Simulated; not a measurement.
Structures of equal composition on the (111) surface of fcc Ni, ferromagnetic: a layer of Mn in place of the second plane; a layer of Mn in place of the third plane. The slabs share one bottom face, and each structure is named by its start. These are constructed structures in small cells; real faces may alloy, dewet or reconstruct in larger ones, and not all known structures of the face are among them. Slabs of about 10 Å with all that they carry, Fermi-Dirac smearing of 0.1 eV. Bottom of the slabs: a bare face, its two planes held. Relaxed from the named starts with such symmetry as they have, on meshes of like density; energies extrapolated to zero smearing; no spin-orbit coupling, no U. Both runs are spin-polarised, with the Mn moments parallel to one another and to those of Ni; antiparallel orders, which may lie lower and change the ranking, are not compared. Where a second, spin-polarised start was run, the lower counts.

The numbers are results of PBE (plane waves to 420 eV, PAW), not measurements.

**Question.** Order them by energy per 1x1 cell (lowest first) at the level PBE.

**Answer.** a layer of Mn in place of the second plane (0.000 eV [spin, 4.5 μB a cell]), a layer of Mn in place of the third plane (0.099 eV [spin, 3.5 μB a cell])
